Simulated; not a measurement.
Subject: the energy of the reaction as written. Reaction: 18 cell B + 20 Al (fcc) → cell A. The sign is products less reactants.

Cell A: a stack of composition Nb90Al20 built on Nb (bcc, Im-3m) (110), with 90 atoms on that crystal's sites, 110 atoms, rectangular cell of 9.93 × 14.05 Å (139.6 Å²), symmetry Pma2 within 0.02 Å, 12.4 Å thick under 16 Å of vacuum, in-plane vectors held at the crystal's, which may strain the added film; planes from bottom to top: Nb18 × 5 | Al16 | Al4, its two faces unlike (dipole correction applied); spin state with PBE: run without spin, k-point mesh 4×3×1.
```xyz
110
Lattice="9.9346 0.0000 0.0000 0.0000 14.0496 0.0000 0.0000 0.0000 27.9916" Properties=species:S:1:pos:R:3 pbc="T T T"
Nb     8.2794     5.8546     8.1212
Nb     8.2765     8.1871    10.3584
Nb     8.2755    10.5040    12.7124
Nb     8.2908    12.8643    14.9821
Nb     8.3379     1.1573    17.2298
Nb     8.2784     1.1733     8.1288
Nb     8.2771     3.5256    10.3573
Nb     8.2757     5.8687    12.7343
Nb     8.3028     8.1867    15.1009
Nb     8.2680    10.5990    17.3256
Nb     8.2769    10.5292     8.1237
Nb     8.2792    12.8708    10.3529
Nb     8.2766     1.1872    12.6960
Nb     8.2963     3.5439    15.0499
Nb     8.2713     5.8292    17.3972
Nb     6.6250     3.5204     8.1237
Nb     6.6253     5.8625    10.3584
Nb     6.6262     8.1809    12.7343
Nb     6.6056    10.5057    15.0499
Nb     6.5639    12.8923    17.2298
Nb     6.6234    12.8763     8.1288
Nb     6.6227     1.1788    10.3529
Nb     6.6263     3.5456    12.7124
Nb     6.5991     5.8629    15.1009
Nb     6.6305     8.2204    17.3972
Nb     6.6224     8.1950     8.1212
Nb     6.6248    10.5240    10.3573
Nb     6.6252    12.8624    12.6960
Nb     6.6111     1.1853    14.9821
Nb     6.6338     3.4506    17.3256
Nb     4.9673     5.8605     8.1201
Nb     4.9673     8.1911    10.3648
Nb     4.9673    10.5060    12.7079
Nb     4.9673    12.8628    14.9838
Nb     4.9673     1.1732    17.3713
Nb     4.9673     1.1766     8.1302
Nb     4.9673     3.5305    10.3598
Nb     4.9673     5.8670    12.7258
Nb     4.9673     8.1842    15.0745
Nb     4.9673    10.5354    17.5097
Nb     4.9673    10.5352     8.1228
Nb     4.9673    12.8715    10.3627
Nb     4.9673     1.1914    12.6813
Nb     4.9673     3.5337    15.0270
Nb     4.9673     5.8233    17.5486
Nb     3.3096     3.5204     8.1237
Nb     3.3093     5.8625    10.3584
Nb     3.3084     8.1809    12.7343
Nb     3.3290    10.5057    15.0499
Nb     3.3706    12.8923    17.2298
Nb     3.3111    12.8763     8.1288
Nb     3.3119     1.1788    10.3529
Nb     3.3082     3.5456    12.7124
Nb     3.3355     5.8629    15.1009
Nb     3.3040     8.2204    17.3972
Nb     3.3121     8.1950     8.1212
Nb     3.3098    10.5240    10.3573
Nb     3.3093    12.8624    12.6960
Nb     3.3235     1.1853    14.9821
Nb     3.3007     3.4506    17.3256
Nb     1.6552     5.8546     8.1212
Nb     1.6580     8.1871    10.3584
Nb     1.6590    10.5040    12.7124
Nb     1.6438    12.8643    14.9821
Nb     1.5967     1.1573    17.2298
Nb     1.6561     1.1733     8.1288
Nb     1.6575     3.5256    10.3573
Nb     1.6589     5.8687    12.7343
Nb     1.6318     8.1867    15.1009
Nb     1.6666    10.5990    17.3256
Nb     1.6577    10.5292     8.1237
Nb     1.6554    12.8708    10.3529
Nb     1.6580     1.1872    12.6960
Nb     1.6383     3.5439    15.0499
Nb     1.6632     5.8292    17.3972
Nb     0.0000     3.5144     8.1228
Nb     0.0000     5.8585    10.3648
Nb     0.0000     8.1826    12.7258
Nb     0.0000    10.5159    15.0270
Nb     0.0000    12.8764    17.3713
Nb     0.0000    12.8730     8.1302
Nb     0.0000     1.1781    10.3627
Nb     0.0000     3.5436    12.7079
Nb     0.0000     5.8654    15.0745
Nb     0.0000     8.2263    17.5486
Nb     0.0000     8.1891     8.1201
Nb     0.0000    10.5191    10.3598
Nb     0.0000    12.8582    12.6813
Nb     0.0000     1.1868    14.9838
Nb     0.0000     3.5142    17.5097
Al     8.0012    12.7617    19.5268
Al     7.3365     9.7498    19.8068
Al     7.4509     7.0248    19.8334
Al     7.5654     4.2998    19.8068
Al     6.9006     1.2879    19.5268
Al     4.9673    10.8965    20.5016
Al     4.9673     8.2648    19.6271
Al     4.9673     5.7215    20.4762
Al     4.9673     3.2461    19.5617
Al     4.9673    -0.7477    19.5612
Al     1.9333    12.7617    19.5268
Al     2.5981     9.7498    19.8068
Al     2.4836     7.0248    19.8334
Al     2.3692     4.2998    19.8068
Al     3.0339     1.2879    19.5268
Al     0.0000    10.8035    19.5617
Al     0.0000     8.3281    20.4762
Al     0.0000     5.7848    19.6271
Al     0.0000     3.1531    20.5016
Al     0.0000     0.7477    19.5612
```

Cell B: a slab of Nb (bcc, Im-3m) cut along (110), 5 atoms, oblique cell of 2.87 × 4.68 Å (7.8 Å²), symmetry Cmmm within 0.02 Å, 9.2 Å thick under 16 Å of vacuum, in-plane vectors held at the crystal's; planes from bottom to top: Nb × 5; all atoms within 0.5 Å of the crystal's sites, in a cell too small to show a reconstruction; spin state with PBE: run without spin, k-point mesh 27×17×1.
```
CELL_PARAMETERS angstrom
      2.86786     0.00000     0.00000
     -3.82382     2.70385     0.00000
      0.00000     0.00000    25.36640
ATOMIC_POSITIONS crystal
  Nb 0.00000 0.25000 0.31927
  Nb 0.00000 0.75000 0.40749
  Nb 0.00000 0.25000 0.50000
  Nb 0.00000 0.75000 0.59251
  Nb 0.00000 0.25000 0.68073
```

Reference: Al (fcc, Fm-3m), 1 atom in the cell, k-point mesh 26×26×26 on the run's own vectors. Conventional cell: a = 4.0416 Å, b = 4.0416 Å, c = 4.0416 Å, α = 90.00°, β = 90.00°, γ = 90.00°.

All numbers come from an electronic-structure code, plane waves with PAW, the program's default PAW set, cutoff 420 eV, 500 eV for r2SCAN. The structures are at rest with PBE, within the held lattices; other levels are single points on them. Neutral cells; Fermi-Dirac smearing of at most 0.10 eV in the solids, energies taken to zero width. The lattices are those relaxed with PBE or held as stated, so at other levels the solids can be strained, which adds to the spread. Larger cells are relaxed from a start prepared with the learned potential CHGNet, on a coarser mesh till forces fall under 0.03 eV/Å, which some starts already meet. A dispersion term (D3(BJ), or D4 for r2SCAN) was computed beside these levels and is taken off wherever the name lacks it. The PAW files were made for PBE and serve at the other functionals too. Space groups of crystals are read within 0.01 Å. Static lattices, no vibrational contributions. No structure search was made; lower ones may exist. No correction for cell size. The cells' k-point meshes differ in density, so the last digit is unsettled. Cell A has symmetry Pma2 within 0.02 Å and got no random move, so less symmetric positions, which may lie lower, weren't tried.

Problem. What is the computed value (r2SCAN)?

Solution. -10.57 eV, for 18 cell B + 20 Al (fcc) → cell A.

Problem. List the value at the remaining levels and say how far they part.

Solution. 
| Method | value (eV) | less r2SCAN |
|---|---|---|
| PBE | -9.81 | 0.76 |

The levels shown span 0.76 eV, from r2SCAN (-10.57) to PBE (-9.81).
